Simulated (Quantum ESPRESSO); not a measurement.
Output of a Quantum ESPRESSO run (abridged):

```
     G-vector sticks info
     --------------------
     sticks:   dense  smooth     PW     G-vecs:    dense   smooth      PW
     Sum        2983    1481    443               109225    38579    6135

     bravais-lattice index     =            8
     lattice parameter (alat)  =      11.2596  a.u.
     unit-cell volume          =    1128.6861 (a.u.)^3
     number of atoms/cell      =           12
     number of atomic types    =            2
     number of electrons       =        96.00
     number of Kohn-Sham states=           58
     kinetic-energy cutoff     =      40.0000  Ry
     charge density cutoff     =     320.0000  Ry
     scf convergence threshold =      1.0E-11
     mixing beta               =       0.7000
     number of iterations used =            8  plain     mixing
     Exchange-correlation= SLA  PZ   NOGX NOGC
                           (   1   1   0   0   0   0   0)

     crystal axes: (cart. coord. in units of alat)
               a(1) = (   1.000000   0.000000   0.000000 )
               a(2) = (   0.000000   0.924400   0.000000 )
               a(3) = (   0.000000   0.000000   0.855343 )

     reciprocal axes: (cart. coord. in units 2 pi/alat)
               b(1) = (  1.000000  0.000000  0.000000 )
               b(2) = (  0.000000  1.081783  0.000000 )
               b(3) = (  0.000000  0.000000  1.169122 )

     ./zr_lda_v1.uspp.F.UPF
     Pseudo is Ultrasoft + core correction, Zval = 12.0
     Using radial grid of  887 points,  6 beta functions with:
     Q(r) pseudized with  6 coefficients,  rinner =    1.200   1.200   1.200
                                                       1.200   1.200

     ./o_lda_v1.2.uspp.F.UPF
     Pseudo is Ultrasoft + core correction, Zval =  6.0
     Using radial grid of  737 points,  5 beta functions with:
     Q(r) pseudized with  8 coefficients,  rinner =    0.900   0.900   0.900
                                                       0.900   0.900

   [... lines left out ...]
        10        O      tau(  10) = (  0.8824200  0.5133800  0.7227500  )
        11        O      tau(  11) = (  0.3824200  0.5133800  0.7772500  )
        12        O      tau(  12) = (  0.6175800  0.4866200  0.2227500  )

     number of k points=     8  Gaussian smearing, width (Ry)=  0.0007
                       cart. coord. in units 2pi/alat
        k(    1) = (   0.1666667   0.1802972   0.1948536), wk =   0.5925926
        k(    2) = (   0.1666667   0.1802972  -0.5845609), wk =   0.2962963
        k(    3) = (   0.1666667  -0.5408915   0.1948536), wk =   0.2962963
        k(    4) = (   0.1666667  -0.5408915  -0.5845609), wk =   0.1481481
        k(    5) = (  -0.5000000   0.1802972   0.1948536), wk =   0.2962963
        k(    6) = (  -0.5000000   0.1802972  -0.5845609), wk =   0.1481481
        k(    7) = (  -0.5000000  -0.5408915   0.1948536), wk =   0.1481481
        k(    8) = (  -0.5000000  -0.5408915  -0.5845609), wk =   0.0740741

     Dense  grid:   109225 G-vectors     FFT dimensions: (  72,  60,  60)

     Smooth grid:    38579 G-vectors     FFT dimensions: (  48,  48,  40)

     Initial potential from superposition of free atoms

     starting charge      95.9928, renormalised to      96.0000

     negative rho (up, down):  2.390E-01 0.000E+00
     Self-consistent Calculation

     iteration #  1     ecut=    40.00 Ry     beta= 0.70
     Davidson diagonalization with overlap

---- Real-time Memory Report at c_bands before calling an iterative solver
           396 MiB given to the printing process from OS
           113 MiB allocation reported by mallinfo(arena+hblkhd)
------------------
     ethr =  1.00E-02,  avg # of iterations =  2.0

     negative rho (up, down):  2.495E-01 0.000E+00

     total energy              =    -654.81605715 Ry
     estimated scf accuracy    <       4.72004958 Ry

     iteration #  2     ecut=    40.00 Ry     beta= 0.70
     Davidson diagonalization with overlap

---- Real-time Memory Report at c_bands before calling an iterative solver
           457 MiB given to the printing process from OS
           153 MiB allocation reported by mallinfo(arena+hblkhd)
------------------
     ethr =  4.92E-03,  avg # of iterations =  5.1

     negative rho (up, down):  2.466E-01 0.000E+00

     total energy              =    -653.39496830 Ry
   [... lines left out ...]
     estimated scf accuracy    <       0.22241049 Ry

   [... 9 blocks of this kind left out ...]

     iteration # 13     ecut=    40.00 Ry     beta= 0.70
     Davidson diagonalization with overlap

---- Real-time Memory Report at c_bands before calling an iterative solver
           475 MiB given to the printing process from OS
           162 MiB allocation reported by mallinfo(arena+hblkhd)
------------------
     ethr =  1.91E-12,  avg # of iterations =  2.0

     negative rho (up, down):  2.540E-01 0.000E+00

     total energy              =    -657.27768187 Ry
     estimated scf accuracy    <          7.4E-10 Ry

     iteration # 14     ecut=    40.00 Ry     beta= 0.70
     Davidson diagonalization with overlap

---- Real-time Memory Report at c_bands before calling an iterative solver
           475 MiB given to the printing process from OS
           162 MiB allocation reported by mallinfo(arena+hblkhd)
------------------
     ethr =  7.72E-13,  avg # of iterations =  3.0

     negative rho (up, down):  2.540E-01 0.000E+00
     End of self-consistent calculation

          k = 0.1667 0.1803 0.1949 (  4823 PWs)   bands (ev):

   -39.9480 -39.9226 -39.9068 -39.8938 -18.4521 -18.3959 -18.3555 -18.2774
   -18.1668 -18.0661 -18.0423 -18.0207 -17.9615 -17.8996 -17.8937 -17.8617
    -8.8110  -8.1299  -8.0611  -7.9276  -7.8934  -7.7760  -7.6603  -7.4236
     3.3844   3.4979   3.8519   3.8926   4.1396   4.2753   4.3218   4.4995
     4.7955   4.9580   5.3120   5.5146   5.7408   5.8043   5.9448   6.1253
     6.3761   6.4660   6.5234   6.7382   6.9021   7.0208   7.4095   7.5704
    11.2726  11.8141  11.9051  12.0702  12.2810  12.4923  12.8265  12.9212
    13.2098  13.4998

     occupation numbers
     1.0000   1.0000   1.0000   1.0000   1.0000   1.0000   1.0000   1.0000
     1.0000   1.0000   1.0000   1.0000   1.0000   1.0000   1.0000   1.0000
     1.0000   1.0000   1.0000   1.0000   1.0000   1.0000   1.0000   1.0000
     1.0000   1.0000   1.0000   1.0000   1.0000   1.0000   1.0000   1.0000
     1.0000   1.0000   1.0000   1.0000   1.0000   1.0000   1.0000   1.0000
     1.0000   1.0000   1.0000   1.0000   1.0000   1.0000   1.0000   1.0000
     0.0000   0.0000   0.0000   0.0000   0.0000   0.0000   0.0000   0.0000
     0.0000   0.0000

          k = 0.1667 0.1803-0.5846 (  4828 PWs)   bands (ev):

   -39.9375 -39.9375 -39.8980 -39.8980 -18.4251 -18.4251 -18.2817 -18.2817
   -18.1733 -18.1733 -18.0235 -18.0235 -17.9307 -17.9307 -17.8695 -17.8695
    -8.4257  -8.4257  -8.0557  -8.0557  -7.8132  -7.8132  -7.5504  -7.5504
     3.6450   3.6450   3.9279   3.9279   4.2915   4.2915   4.4775   4.4775
     4.9530   4.9530   5.0210   5.0210   5.4911   5.4911   6.2568   6.2568
     6.3346   6.3346   6.8238   6.8238   6.9859   6.9859   7.3832   7.3832
    11.3115  11.3115  12.1486  12.1486  12.5381  12.5381  12.8043  12.8043
    13.0863  13.0863

     occupation numbers
     1.0000   1.0000   1.0000   1.0000   1.0000   1.0000   1.0000   1.0000
     1.0000   1.0000   1.0000   1.0000   1.0000   1.0000   1.0000   1.0000
     1.0000   1.0000   1.0000   1.0000   1.0000   1.0000   1.0000   1.0000
     1.0000   1.0000   1.0000   1.0000   1.0000   1.0000   1.0000   1.0000
   [... lines left out ...]
     the Fermi energy is    10.2468 ev
!    total energy              =    -657.27768187 Ry
   [... lines left out ...]

     Forces acting on atoms (cartesian axes, Ry/au):

     atom    1 type  1   force =     0.01437689    0.00000000   -0.00022338
     atom    2 type  1   force =    -0.01437689    0.00000000    0.00022338
     atom    3 type  1   force =    -0.01437689    0.00000000   -0.00022338
     atom    4 type  1   force =     0.01437689    0.00000000    0.00022338
     atom    5 type  2   force =    -0.00061738    0.01622793   -0.02193789
     atom    6 type  2   force =     0.00061738   -0.01622793    0.02193789
     atom    7 type  2   force =     0.00061738   -0.01622793   -0.02193789
     atom    8 type  2   force =    -0.00061738    0.01622793    0.02193789
     atom    9 type  2   force =    -0.00061738   -0.01622793    0.02193789
     atom   10 type  2   force =     0.00061738    0.01622793   -0.02193789
     atom   11 type  2   force =     0.00061738    0.01622793    0.02193789
     atom   12 type  2   force =    -0.00061738   -0.01622793   -0.02193789

     Total force =     0.082383     Total SCF correction =     0.000002

     negative rho (up, down):  2.540E-01 0.000E+00
          total   stress  (Ry/bohr**3)                   (kbar)     P=     -180.57
  -0.00117116   0.00000000   0.00000000         -172.28        0.00        0.00
   0.00000000  -0.00144879   0.00000000            0.00     -213.12        0.00
   0.00000000   0.00000000  -0.00106250            0.00        0.00     -156.30

   JOB DONE.
```

**Question.** Write an input that gives this output.

**Answer.** Other spellings and defaults could give the same log, and not every line can be read from it. The input that was run (DFT, LDA (PZ), plane waves, GBRV 1.5 ultrasoft (LDA) pseudopotentials):

```fortran
&control
  calculation = 'scf',
  prefix = 'scf',
  outdir = './tmp/',
  pseudo_dir = './',
  verbosity = 'high',
  tprnfor = .true.,
  tstress = .true.,
/
&system
  ibrav = 8,
  A = 5.9583430000,
  B = 5.5078910000,
  C = 5.0964260000,
  nat = 12,
  ntyp = 2,
  ecutwfc = 40,
  ecutrho = 320,
  occupations = 'smearing',
  smearing = 'gaussian',
  degauss = 0.000734986,
/
&electrons
  conv_thr = 1.0e-11,
/
ATOMIC_SPECIES
Zr    91.2240  zr_lda_v1.uspp.F.UPF
O     15.9990  o_lda_v1.2.uspp.F.UPF
ATOMIC_POSITIONS bohr
Zr    9.6427526357    2.6021013786    4.0194349781
Zr    1.6168837909    7.8063041357    5.6114143763
Zr    7.2467020042    7.8063041357    8.8348596553
Zr    4.0129344224    2.6021013786    0.7959896991
O     6.9537262643    0.1392644658    2.1452716937
O     4.3059101623   10.2691410485    7.4855776607
O     9.9357283755   10.2691410485    6.9606963709
O     1.3239080510    0.1392644658    2.6701529835
O     1.3239080510    5.0649382914    2.6701529835
O     9.9357283755    5.3434672229    6.9606963709
O     4.3059101623    5.3434672229    7.4855776607
O     6.9537262643    5.0649382914    2.1452716937
K_POINTS automatic
3 3 3  1 1 1
```

The starting cell comes from a database of computed structures (which also holds hypothetical and non-ambient phases and stackings), without a prior relaxation at this level. Its lattice was rescaled by a random factor within 2.5 % of one. With a pressure of about -18 GPa the cell is away from its equilibrium volume at this level.
